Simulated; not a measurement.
The starting structures come from a database of crystals and need not be the phases stable at ambient conditions.

 Where the default PAW files enter, the runs use the earlier of the program's two default sets.

Input:

```xyz
9
Lattice="5.0605 0.0000 0.0000 0.0000 5.5414 0.0000 2.5303 0.0000 4.3825" Properties=species:S:1:pos:R:3 pbc="T T T"
Si     2.5303     3.6942     0.0000
Si     1.2651     0.0000     2.1913
Si     3.7954     1.8471     2.1913
O      2.5303     0.9236     2.5541
O      4.1137     2.7707     3.4683
O      1.5835     4.6178     0.9142
O      5.0605     0.9236     1.8284
O      3.4770     2.7707     0.9142
O      6.0073     4.6178     3.4683
```

Space group of this cell: P6_422. The cell is taken as given.

Level of theory: r2SCAN (plane waves, PAW).

The current runs along the normal of the first two printed vectors; no spin-orbit coupling. Scaled by the factor s: all lengths (ions clamped). Meshes 8×6×8 and 6×6 across the current in all rows.

| s | mean pressure (GPa) | band gap (eV) |
|---|---|---|
| 0.98 | 13.2 | 6.58 |
| 1.00 | 0.1 | 6.31 |
| 1.02 | -9.9 | ? |

Q: Take the slope of the band gap against ln s from the two given rows, extrapolate to s = 1.02, and say what the run there gives.

A: Slope = (6.58 − 6.31) / ln 0.98 = -13.4 eV. The line gives 6.31 + (-13.4) × ln 1.02 = 6.05 eV. The run gives 5.96 eV, 0.09 eV under the line, 32 % of the predicted step.
